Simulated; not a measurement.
SiH3 on the 1x1 (110) surface of bcc Mo, one in a 2x2 cell, started at the site 'hollow Mo-Mo-Mo'

Calculation: PBE (plane waves to 420 eV, PAW).

Set-up: 20 atoms, 6.5 Å thick at the start under the adsorbate (thin: gaps and levels are the slab's own); mesh 6x6x1; 0.1 eV smearing; dipole correction on; 8 atoms held, the rest relaxed; no symmetry held; no spin, no spin-orbit, no U, no dispersion correction. At the end it is bonded to 3 Mo. In PBE it is, or lies within 0.03 eV of, the lowest of the starts that converged.

```yaml
adsorption energy against SiH4(g) − ½ H2(g): -2.07 eV
work_function_of_the_top_face: 4.37 eV
change_of_the_work_function: -0.22 eV
change_of_the_step_from_the_bottom_to_the_top_vacuum_level_against_the_clean_slab: -0.17 eV
energy_released_by_relaxation: 1.28 eV
height of the binding atom over the mean of the host atoms within 0.3 Å of the top one: 1.901 Å
nearest_host_atoms_of_the_binding_atom: Mo at 2.51 Å, Mo at 2.51 Å, Mo at 2.60 Å
largest_move_of_a_host_atom: 0.09 Å
cost: very roughly 19 core-minutes
```

A negative adsorption energy means that the adsorbate is more stable on the surface than in its reference.
